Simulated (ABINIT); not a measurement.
**Short convergence ladders for ScB2 (P6mm, 3 atoms in the cell)**

```
ScB2
1.0
    3.12968     0.00000     0.00000
   -1.56484     2.71039     0.00000
    0.00000     0.00000     3.51772
Sc B
1 2
Direct
  0.00000   0.00000   0.01421
  0.66667   0.33333   0.50000
  0.33333   0.66667   0.50000
```

Base method: PBEsol, norm-conserving pseudopotentials (PseudoDojo nc-sr-04 PBEsol standard) (plane waves; ABINIT 10.0.3).

Base settings: pseudos = [Sc.upf, B.upf]; ecut = 78 Ry; occopt = 7; tsmear = 0.00367493 Ha; ngkpt = 6 6 5; nshiftk = 1; shiftk = 0 0 0; potentials = PseudoDojo nc-sr-04 PBEsol standard; nband = 14; kptopt = 1.

The count of work is k-points × plane waves × bands × iterations; it is no time. 

**Shifted k-point meshes**

In this ladder: shiftk = 0.5 0.5 0.5.

Only quantities that move along the ladder and can be compared are tabulated.

```csv
ngkpt,free energy less the last step's (meV/atom),pressure (GPa),largest difference of a force vector from the last step's (eV/Å),count of work / last
2 2 2,-51.74,-0.24,0.054,0.010
3 3 3,-10.68,-1.57,0.020,0.042
5 5 4,4.30,-1.67,0.031,0.094
7 7 6,0.71,-1.73,0.040,0.25
9 9 7,0.76,-1.75,0.019,0.52
12 12 9,0.00,-1.76,0.000,1.0
```

Coarsest ngkpt that holds the free energy within 5 meV/atom of the last step, with all finer ones: 5 5 4, at 0.094 of the last step's count of work; the step before is off by 11 meV/atom.

Coarsest ngkpt that holds the forces within 0.01 eV/Å: not settled: the last two steps still differ by 0.019 eV/Å, over half the tolerance, so the ladder does not show it.

Coarsest ngkpt that holds the pressure within 0.5 GPa of the last step, with all finer ones: 3 3 3, at 0.042 of the last step's count of work; the step before is off by 1.5 GPa.

**The k-point mesh at a smearing width of 0.05 eV**

In this ladder: tsmear = 0.00183747 Ha.

The second cell is the first with its lattice scaled by 0.98.

Only quantities that move along the ladder and can be compared are tabulated.

```tsv
ngkpt	free energy less the last step's (meV/atom)	energy of the compressed cell less the first (meV/atom)	pressure (GPa)	largest difference of a force vector from the last step's (eV/Å)	count of work / last
4 4 3	10.62	16.22	-1.85	0.014	0.045
6 6 5	2.48	16.43	-1.82	0.022	0.100
9 9 7	-1.01	16.52	-1.80	0.019	0.23
11 11 9	-0.84	16.74	-1.74	0.016	0.38
16 16 12	0.00	16.58	-1.77	0.000	1.0
```

Coarsest ngkpt that holds the free energy within 5 meV/atom of the last step, with all finer ones: 6 6 5, at 0.100 of the last step's count of work; the step before is off by 11 meV/atom.

Coarsest ngkpt that holds the pressure within 0.05 GPa: not settled: the last two steps still differ by 0.03 GPa, over half the tolerance, so the ladder does not show it.

Coarsest ngkpt that holds the forces within 0.01 eV/Å: not settled: the last two steps still differ by 0.016 eV/Å, over half the tolerance, so the ladder does not show it.

The energy difference between the two cells stays within 1 meV/atom of the last step's from 4 4 3 on, the total only from 11 11 9 on: much of the error is common to both cells and cancels.

**The SCF threshold**

In this ladder: tolvrs = default.

The mesh stays at the base's, so the ladder's end is converged at best in this setting alone.

Only quantities that move along the ladder and can be compared are tabulated.

| toldfe | pressure (GPa) | count of work / last |
|---|---|---|
| 0.0037 Ha | -1.56 | 0.26 |
| 3.7e-05 Ha | -1.84 | 0.37 |
| 3.7e-07 Ha | -1.84 | 0.37 |
| 3.7e-09 Ha | -1.84 | 0.47 |
| 3.7e-14 Ha | -1.84 | 1.0 |

Coarsest toldfe that holds the pressure within 0.05 GPa of the last step, with all finer ones: 3.7e-05 Ha, at 0.37 of the last step's count of work; the step before is off by 0.27 GPa.

On the base run: the starting cell comes from a database of computed structures (which also holds hypothetical and non-ambient phases and stackings), without a prior relaxation at this level. Its lattice was rescaled by up to half a per cent. One atom was moved a little off its site on purpose. Without a gap this mesh is coarse (it stands for a supercell whose shortest vector is 18 Å).
